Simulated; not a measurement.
# Effect of Si → As on TiSi2

Take TiSi2 (space group Fddd, No. 70; a = 4.760 Å, b = 8.180 Å, c = 8.500 Å) as the base.

Now apply this change: As takes the place of Si on all its sites, then cell and atoms are relaxed.

All numbers come from PBEsol (PAW, spin-orbit coupling left out). k-mesh 12×12×12 (Γ-centred); smearing 0.05 eV (Fermi–Dirac), for the changed cell.

```yaml
volume_per_atom: 15.92 Å³ (base 13.79 Å³)
density: 6.88 g/cm³ (base 4.18 g/cm³)
space_group: Fddd (No. 70) (base Fddd (No. 70))
shortest_interatomic_distance: 2.728 Å (base 2.517 Å)
band_gap: zero (base zero)
```

Cost of the whole job for the changed cell (relaxation, final SCF and bands): very roughly 7 core-minutes.

No phonon test of stability was made. As relaxed here, TiAs2 is a hypothetical phase, not in the database extracts checked. The final runs are not spin-polarised. TiAs2 has a high density of states at the Fermi level and may be magnetic at this level.
